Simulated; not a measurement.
rock-salt MgO (0 0 1) on zinc-blende InP (0 0 1) (film strained to the substrate, faces as cut)

A periodic stack without vacuum, rock-salt MgO (0 0 1) on zinc-blende InP (0 0 1) (film strained to the substrate, faces as cut): substrate slab In5P6, film Mg12O12, surface cells [[1, 0], [1, 1]] and [[0, -1], [2, 1]], film strained by -0.9 and -0.9 %, faces P/P and MgO/MgO as cut (like faces can put a slab off its formula).

The start was prepared with a machine-learned potential, and the result is one local minimum, with the in-plane cell held and forces under 0.04 eV/Å; the film can end far from its bulk form.

Level of theory: PBE (plane waves to 420 eV, PAW). Scalar-relativistic, without spin–orbit coupling; PBE gaps are too small against experiment. Its k-point mesh 6×6×1, Fermi–Dirac width 0.05 eV.

| Quantity | Result |
|---|---|
| interface area | 17.8 Å² |
| period | 30.68 Å |
| gaps between the outermost planes at the two interfaces | 2.75 and 1.77 Å |
| Mg–P contacts across the interfaces within 1.22 times the sum of covalent radii | 4, mean 2.84 Å |
| In–Mg contacts across the interfaces within 1.22 times the sum of covalent radii | 1, mean 3.43 Å |
| O–P contacts across the interfaces within 1.22 times the sum of covalent radii | 1, mean 1.85 Å |
| spin-polarised check at this geometry | falls back to no moment |
| slope of the mean potential energy in the substrate | +10.1 MV/cm × e |

```yaml
crystal:
  lattice:
    - [4.21426, 0.00038, -0.02815]
    - [0.00048, 4.21236, 0.12970]
    - [0.50072, 3.03807, 30.78167]
  atoms:
    - { symbol: In, position: [0.04030, 0.86086, 0.17642] }
    - { symbol: In, position: [0.57001, 0.45851, 0.07836] }
    - { symbol: In, position: [0.02977, 0.67019, 0.37041] }
    - { symbol: In, position: [0.53690, 0.26587, 0.27344] }
    - { symbol: In, position: [0.52235, 0.07413, 0.46795] }
    - { symbol: P, position: [0.05806, 0.40873, 0.12652] }
    - { symbol: P, position: [0.36860, 0.99968, 0.03533] }
    - { symbol: P, position: [0.03366, 0.21777, 0.32072] }
    - { symbol: P, position: [0.53755, 0.81326, 0.22377] }
    - { symbol: P, position: [0.01904, 0.01813, 0.51499] }
    - { symbol: P, position: [0.52651, 0.62172, 0.41757] }
    - { symbol: Mg, position: [0.51079, 0.83898, 0.68018] }
    - { symbol: Mg, position: [0.01086, 0.33898, 0.68029] }
    - { symbol: Mg, position: [0.01589, 0.91199, 0.60473] }
    - { symbol: Mg, position: [0.51551, 0.40441, 0.61189] }
    - { symbol: Mg, position: [0.50147, 0.70175, 0.82314] }
    - { symbol: Mg, position: [0.00129, 0.20175, 0.82318] }
    - { symbol: Mg, position: [0.00613, 0.77016, 0.75186] }
    - { symbol: Mg, position: [0.50607, 0.27030, 0.75164] }
    - { symbol: Mg, position: [0.49267, 0.56397, 0.96715] }
    - { symbol: Mg, position: [0.98878, 0.06235, 0.96897] }
    - { symbol: Mg, position: [0.99653, 0.63105, 0.89701] }
    - { symbol: Mg, position: [0.49624, 0.13547, 0.89242] }
    - { symbol: O, position: [0.01045, 0.83371, 0.68575] }
    - { symbol: O, position: [0.51056, 0.33479, 0.68459] }
    - { symbol: O, position: [0.51531, 0.90321, 0.61320] }
    - { symbol: O, position: [0.01545, 0.40408, 0.61348] }
    - { symbol: O, position: [0.00112, 0.69654, 0.82863] }
    - { symbol: O, position: [0.50102, 0.19772, 0.82735] }
    - { symbol: O, position: [0.50584, 0.76558, 0.75660] }
    - { symbol: O, position: [0.00574, 0.26560, 0.75661] }
    - { symbol: O, position: [0.99248, 0.56454, 0.96666] }
    - { symbol: O, position: [0.50337, 0.05371, 0.97767] }
    - { symbol: O, position: [0.49634, 0.62824, 0.89996] }
    - { symbol: O, position: [0.99587, 0.12790, 0.90031] }
```
